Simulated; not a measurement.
Start from Al2Cu (space group I4/mcm, No. 140; a = 6.0594 Å, c = 4.8739 Å). Axes: x, y, z lie along a, b, c of the conventional cell.

The values are results of PBE (PAW, spin-orbit coupling left out), earlier PAW set, not measurements.

Base values:

* **Pressure**: 0.0 GPa

Perturbation: tensor shear ε_xy = +0.82 % (engineering shear γ = 0.0164), atoms relaxed at fixed cell.

Q: Predict the new energy relative to the base and pressure.

A: The energy rises by 0.5 meV/atom; the pressure (mean of the normal stresses, compression positive) stays 0.0 GPa.

Without a gap, meshes like the base's 12×12×12 leave anisotropic stresses uncertain by several tenths of a GPa, and small strain energies with them. The cells carry an imposed strain or load. No phonon test of stability was made. All final runs are without spin polarisation.
